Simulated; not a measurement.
# HfS3, response to strain

The parent structure is HfS3 (space group P2_1/m, No. 11; a cell from a computed database, its experimental status unchecked; layered, stacked along the Cartesian z axis).

```
HfS3
1.0
    5.10338     0.00000     0.00000
    0.00000     3.59588     0.00000
   -1.16236     0.00000     8.91123
Hf S
2 6
Cartesian
  0.69367   2.69691   5.83453
  3.24735   0.89897   3.07670
  4.27700   2.69691   1.51397
 -0.33597   0.89897   7.39726
  0.69374   0.89897   3.98046
  3.24728   2.69691   4.93077
  1.74383   0.89897   7.37553
  2.19719   2.69691   1.53570
```

Cartesian axes are those of the cell as printed.

Strains are applied to the cell and any free atomic positions relax; under biaxial strain the out-of-plane vector relaxes too; under stress the whole cell relaxes.

Computed with r2SCAN+rVV10 (plane waves to 500 eV, PAW, no spin-orbit coupling).

```json
[
 {"variant": "base", "gap character": "indirect, Y₂–Γ (60 % along) → B", "volume per atom": "20.44 Å³", "width of the top valence band": "1.12 eV"},
 {"variant": "biaxial strain −4.99 %, plane normal [001], relaxed out of plane", "gap character": "…", "volume per atom": "…", "width of the top valence band": "…"},
 {"variant": "isotropic strain −2.90 %", "gap character": "indirect, Y₂–Γ (60 % along) → Y₂", "volume per atom": "18.71 Å³", "width of the top valence band": "1.42 eV"},
 {"variant": "isotropic strain −1.20 %", "gap character": "indirect, Y₂–Γ (60 % along) → B", "volume per atom": "19.71 Å³", "width of the top valence band": "1.24 eV"},
 {"variant": "uniaxial strain ε_xx = −1.50 %", "gap character": "indirect, Y₂–Γ (60 % along) → B", "volume per atom": "20.13 Å³", "width of the top valence band": "1.13 eV"},
 {"variant": "uniaxial strain ε_xx = −0.69 %", "gap character": "indirect, Y₂–Γ (60 % along) → B", "volume per atom": "20.30 Å³", "width of the top valence band": "1.12 eV"},
 {"variant": "tensor shear ε_xz = −2.12 %", "gap character": "indirect, Y₂–Γ (60 % along) → B", "volume per atom": "20.43 Å³", "width of the top valence band": "1.10 eV"},
 {"variant": "uniaxial stress, 2 GPa compression along x", "gap character": "indirect, Y₂–Γ (60 % along) → B", "volume per atom": "20.21 Å³", "width of the top valence band": "1.12 eV"}
]
```

Problem. Complete the table.

Solution. 
- biaxial strain −4.99 %, plane normal [001], relaxed out of plane, gap character: indirect, k = (0, 0.143, 0) in the run's primitive reciprocal basis → B
- biaxial strain −4.99 %, plane normal [001], relaxed out of plane, volume per atom: 18.95 Å³
- biaxial strain −4.99 %, plane normal [001], relaxed out of plane, width of the top valence band: 1.69 eV

Spin-orbit coupling, missing from the scalar runs, can matter with Hf. Stability under load was not tested beyond the relaxation.

The program is an electronic-structure code.
